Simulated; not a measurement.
# Re: transverse stress against strain

Re (hcp, P6_3/mmc, 14.957 Å³/atom at rest, c along z) under a strain ε along a direction in the basal plane (axis x), the other axes held. PBE in a plane-wave DFT program (PAW, default set), 420 eV, 24×24×13 Γ-centred mesh, Fermi-Dirac smearing 0.10 eV; ions are relaxed within the symmetry of each cell. Stress is positive for a compressed cell.

Here s stands for strain and y for stress zz.

| strain (%) | stress zz (GPa) |
|---|---|
| -1.50 | 3.36 |
| -1.00 | 2.23 |
| -0.50 | 1.11 |
| 0.00 | 0.00 |
| 0.50 | -1.10 |
| 1.00 | -2.19 |
| 1.50 | -3.27 |
| 3.00 | ? |

Fit y of the 7 rows that show it with a straight line. Means: s 0, y 0.020. About the means, the sum of products is -15.470 and the sum of squares of s is 7.0000; the slope is their ratio. Least squares gives y = 0.020 - 2.2100·s. Residuals (row less fit): 0.025, 0.000, -0.015, -0.020, -0.015, 0.000, 0.025; standard error 0.020 (degrees of freedom: 5). The slope gives the elastic constant C13 = 221 ± 0.8 GPa.

What does the fit predict for y at s = 3.00, and how far is the calculated value from it?

y = 0.020 - 2.2100 × 3.0 = -6.610 GPa. The calculation gives -6.46 GPa, 0.150 GPa above the prediction (1.5 % of the range of y in the table). The row lies outside the fitted rows, so this is an extrapolation. From the scatter of the fitted rows alone, a prediction at this place has a standard error of 0.032 GPa, so the miss is 4.7 times that.

One order more, fitted to all 13 runs of the series, follows each within 0.01, so the miss is the next term of a smooth law. In a metal these values are sensitive to mesh and smearing; energies are taken to zero smearing, stresses follow the free energy. Rows are the converged runs of the series near zero and its far end; series whose fitted rows scatter by over a few per cent of the range, as at a crossing or softening among them, aren't shown in this form. Most that stay on the fit to the last digits aren't either.
